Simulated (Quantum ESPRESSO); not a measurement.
## A short convergence ladder for BN (P3m1, 4 atoms in the cell)

```yaml
crystal:
  lattice:
    - [2.49148, 0.00000, 0.00000]
    - [-1.24574, 2.15768, 0.00000]
    - [0.00000, 0.00000, 6.62670]
  atoms:
    - { symbol: B, position: [0.33333, 0.66667, 0.25755] }
    - { symbol: B, position: [0.66667, 0.33333, 0.75000] }
    - { symbol: N, position: [0.66667, 0.33333, 0.25000] }
    - { symbol: N, position: [0.33333, 0.66667, 0.75000] }
```

Base method: PBE, PseudoDojo standard norm-conserving (PBE) pseudopotentials (plane waves; Quantum ESPRESSO 7.5).

Base settings: ecutwfc = 85 Ry; occupations = smearing; smearing = fd; degauss = 0.000734986 Ry; potentials = {B: B.upf, N: N.upf}; K_POINTS = automatic 9 9 3 0 0 0; conv_thr = 1e-10 Ry; mixing_beta = 0.4.

**The width of Fermi-Dirac smearing**

The mesh stays at the base's, so the ladder's end is converged at best in this setting alone.

Only quantities that move along the ladder and can be compared are tabulated.

| degauss | free energy less the last step's (meV/atom) | pressure (GPa) | largest difference of a force vector from the last step's (eV/Å) | gap on the mesh (eV) |
|---|---|---|---|---|
| 0.073499 Ry | -55.12 | 8.47 | 0.070 | 4.524 |
| 0.036749 Ry | -1.46 | 6.80 | 0.003 | 4.463 |
| 0.0147 Ry | 0.00 | 6.72 | 0.000 | 4.458 |
| 0.0073499 Ry | 0.00 | 6.72 | 0.000 | 4.458 |
| 0.00147 Ry | 0.00 | 6.72 | 0.000 | 4.458 |

Widest degauss that holds the free energy within 5 meV/atom of the last step, with all finer ones: 0.036749 Ry; the step before is off by 55 meV/atom.

Widest degauss that holds the pressure within 0.05 GPa of the last step, with all finer ones: 0.0147 Ry; the step before is off by 0.07 GPa.

Widest degauss that holds the forces within 0.02 eV/Å of the last step, with all finer ones: 0.036749 Ry; the step before is off by 0.070 eV/Å.

On the base run: the starting cell has typed, rounded lattice constants, without a prior relaxation at this level. Its lattice was rescaled by up to half a per cent. One atom was moved a little off its site on purpose. In the base run, with a pressure of about 7 GPa the cell is away from its equilibrium volume at this level. Another mesh or the band path of this cell gives a smaller gap, so this value is not converged in the mesh.
